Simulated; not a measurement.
# Effect of x(Se) = 0.333, 5 atoms, R3m on Bi2Te3

Start from Bi$_{2}$Te$_{3}$ in the Bi2Te3 type structure (space group R-3m, No. 166; a = 4.395 Å, c = 31.384 Å (hexagonal axes)).

The other end (x = 1) is Bi2Se3 (space group R-3m, No. 166): 29.03 Å³/atom, gap 0.60 eV.

One thing is altered: a fraction x = 0.333 of the Te sites is given to Se, ordered in a cell of 5 atoms (starting symmetry R3m) and fully relaxed. Se fills one of the two outer chalcogen layers of each quintuple layer. This ordering is hypothetical: in the known compound Bi2Te2Se, Se prefers the central layer.

All numbers come from r2SCAN+rVV10 (plane waves to 500 eV, PAW, spin-orbit coupling left out). Γ-centred 9×9×9 mesh, Fermi–Dirac width 0.05 eV.

```tsv
quantity	base	changed	shift
volume per atom	34.99 Å³	32.80 Å³	-2.19 Å³
density	7.60 g/cm³	7.62 g/cm³	+0.02 g/cm³
shortest interatomic distance	3.061 Å	2.892 Å	-0.169 Å
band gap	0.68 eV	0.82 eV	+0.14 eV
gap character (in this cell's own zone, which can be folded)	direct at Γ	direct at Γ	–
valence-band top at Γ (three highest levels, from the VBM)	0.00, -0.85, -0.85 eV	0.00, -0.75, -0.75 eV	–
bowing parameter b of this ordering, from Eg = [1−x] Eg[0] + x Eg[1] − b x [1−x]	–	-0.7 eV	–
```

Final structure:

```xyz
5
Lattice="2.1580 1.2459 10.1657 -2.1580 1.2459 10.1657 0.0000 -2.4918 10.1657" Properties=species:S:1:pos:R:3 pbc="T T T"
Bi     0.0000     0.0000    12.1997
Bi     0.0000     0.0000    18.2011
Te     0.0000     0.0000    30.4154
Se     0.0000     0.0000     6.5675
Te     0.0000     0.0000    24.1077
```

These are small ordered cells, not random alloys; other orderings at the same x differ. Spin-orbit coupling, missing from these runs, is strong in these compounds: it inverts the band edges at Γ and can change the gaps by more than the shift shown, so the gaps, their character and the bowing hold for the scalar-relativistic model only. Stability against distortions was not tested. k-point labels follow each cell's own Brillouin zone.

The program is a quantum-chemistry and plane-wave code.
